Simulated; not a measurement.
Time series of an NVE run of MoTe2 (2H layers), cell Te48Mo24, begun in the crystal structure [in the run: it stayed crystalline; density 7.77 g/cm³]. The numbers are results of PBE + D3(BJ), large-core Te (plane waves, PAW), not measurements. Free energies are counted from the first row's. On the run's last frame a denser k-mesh moved the forces by 0.078 eV/Å rms, the static pressure by -0.31 GPa and the free energy by -16 meV/atom, which is about how far such values are converged.

```
t (fs)  F − F0 (eV)  E_kin (eV)  P (GPa)  gap at the supercell's Γ (eV)
------  -----------  ----------  -------  -----------------------------
0.0           0.000       6.447     0.02                           0.40
48.0         -1.450       7.893     0.29                           0.49
96.0         -1.401       7.843     0.25                           0.52
144.0         0.215       6.232    -0.17                           0.46
192.0        -1.287       7.731    -0.22                           0.46
240.0        -0.736       7.181     0.68                           0.35
288.0        -1.495       7.939     0.15                           0.52
336.0        -0.128       6.575    -0.07                           0.44
384.0         0.325       6.123     0.18                           0.51
432.0        -1.576       8.019     0.40                           0.48
480.0        -1.033       7.477     0.14                           0.47
528.0        -0.678       7.124    -0.15                           0.36
576.0        -0.566       7.011    -0.02                           0.52
624.0        -0.650       7.095     0.35                           0.54
672.0        -0.708       7.154     0.22                           0.55
720.0        -1.182       7.626    -0.09                           0.36
768.0        -0.847       7.292    -0.03                           0.55
816.0        -0.784       7.229     0.05                           0.44
864.0        -0.973       7.416     0.33                           0.52
912.0        -0.682       7.127     0.26                           0.46
960.0        -0.782       7.228    -0.29                           0.48
1008.0       -0.931       7.375     0.06                           0.48
1056.0       -0.769       7.214     0.58                           0.46
1104.0        0.087       6.361     0.20                           0.54
1152.0       -0.871       7.317    -0.39                           0.56
1200.0       -1.081       7.525     0.24                           0.49
1248.0       -0.518       6.964     0.62                           0.43
1296.0       -0.963       7.408    -0.15                           0.54
1344.0       -0.609       7.054    -0.19                           0.48
1392.0       -1.277       7.724     0.06                           0.60
1440.0       -0.147       6.596     0.49                           0.44
1488.0       -0.656       7.100    -0.01                           0.49
1536.0       -1.107       7.552     0.02                           0.33
1584.0       -0.184       6.631     0.32                           0.51
1632.0       -1.125       7.569    -0.31                           0.56
1680.0       -0.270       6.716     0.27                           0.53
1728.0       -0.934       7.377     0.39                           0.51
1776.0       -1.108       7.552    -0.28                           0.42
1824.0        0.468       5.982     0.11                           0.48
1872.0       -1.426       7.870     0.31                           0.55
1920.0       -1.398       7.841     0.14                           0.60
1968.0        0.572       5.878     0.06                           0.26
2016.0       -1.125       7.568    -0.13                           0.49
2064.0       -1.310       7.754     0.26                           0.55
2112.0        0.102       6.347     0.28                           0.53
2160.0       -1.100       7.544    -0.29                           0.47
2208.0       -0.236       6.681     0.01                           0.48
2256.0       -1.578       8.022    -0.04                           0.47
2304.0       -0.739       7.183     0.19                           0.50
2352.0       -0.358       6.804     0.35                           0.52
2400.0       -0.444       6.889     0.04                           0.57
2448.0       -0.176       6.622     0.08                           0.50
2496.0       -1.225       7.672     0.08                           0.43
2544.0       -1.065       7.508     0.16                           0.46
2592.0       -1.294       7.736    -0.32                           0.53
2640.0        0.030       6.418     0.12                           0.56
2688.0       -0.639       7.084     0.47                           0.51
2736.0       -1.441       7.882    -0.06                           0.41
2784.0       -1.071       7.516    -0.48                           0.49
2832.0       -0.734       7.180     0.14                           0.55
2880.0       -0.658       7.102     0.50                           0.56
2928.0       -0.241       6.688     0.07                           0.48
2976.0       -0.462       6.908    -0.26                           0.43
```

**Question.** Estimate the mean temperature and pressure of the run and judge its energy conservation.

**Answer.** With 3N − 3 = 213 degrees of freedom, T = 2⟨E_kin⟩/((3N − 3)k_B) = 783 ± 1 K over all steps; mean pressure 0.10 ± 0.01 GPa; F + E_kin drifts by 0.00 meV/atom per ps, negligible against the kinetic energy of 100 meV/atom. The gap at the supercell's Γ point averages 0.49 eV.
